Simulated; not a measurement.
ZrSe2: alloy series

The parent structure is ZrSe₂ in the CdI2 type structure (space group P-3m1, No. 164; layered, stacked along the Cartesian z axis).

```cif
data_Se2Zr
_chemical_formula_sum 'Zr1 Se2'
_space_group_name_H-M_alt 'P-3m1'
_space_group_IT_number 164
_space_group_name_Hall '-P 3 2"'
_cell_length_a 3.73508
_cell_length_b 3.73508
_cell_length_c 6.03154
_cell_angle_alpha 90.000
_cell_angle_beta 90.000
_cell_angle_gamma 120.000
loop_
_atom_site_label
_atom_site_type_symbol
_atom_site_symmetry_multiplicity
_atom_site_Wyckoff_symbol
_atom_site_fract_x
_atom_site_fract_y
_atom_site_fract_z
_atom_site_occupancy
Zr1 Zr 1 a 0.00000 0.00000 0.00000 1
Se1 Se 2 d 0.33333 0.66667 0.26507 1
```

The other end (x = 1) is ZrO2 in the CdI2 type structure (space group P-3m1, No. 164; a hypothetical phase, not in the database extracts checked; layered, stacked along the Cartesian z axis): 14.14 Å³/atom, gap 3.97 eV; this end may not be an ambient phase.

O replaces a fraction x of Se; each row is one arrangement (x, atoms in the cell, starting space group or random), fully relaxed.

Computed with PBE-D3(BJ), no spin-orbit coupling.

Notes on the quantities. mixing energy: to 0.01 eV only: unlike meshes or grids; against an end that may be hypothetical; gap character: in this cell's own zone, which can be folded.

| case | mixing energy | volume per atom | gap character | band gap |
|---|---|---|---|---|
| base | – | 24.29 Å³ | – | zero |
| x(O) = 0.25, 6 atoms, P3m1 | +0.06 eV/atom | 20.57 Å³ | – | zero |
| x(O) = 0.25, 6 atoms, Cm | +0.05 eV/atom | 22.65 Å³ | indirect, Γ → A | 0.23 eV |
| x(O) = 0.5, 6 atoms, C2/m | -0.05 eV/atom | 17.83 Å³ | indirect, Y₂ → k = (0.100, -0.300, 0.167) in the run's primitive reciprocal basis | 1.14 eV |
| x(O) = 0.5, 3 atoms, P3m1 | +0.05 eV/atom | 17.78 Å³ | indirect, Γ → K | 0.54 eV |

Each cell is one ordered arrangement of few atoms, which overstates ordering effects compared with a random alloy. Whether these cells are dynamically stable was not tested. The final runs are not spin-polarised. Under x(O) = 0.5, 6 atoms, C2/m the cell changed shape so far that it is another structure. Gaps under 0.05 eV, about the width of the smearing, are given as zero. The zero or small gap of Zr2Se3O and ZrSe2 can change with the level of theory. Labels are those of the standard path for the cell's own space group.
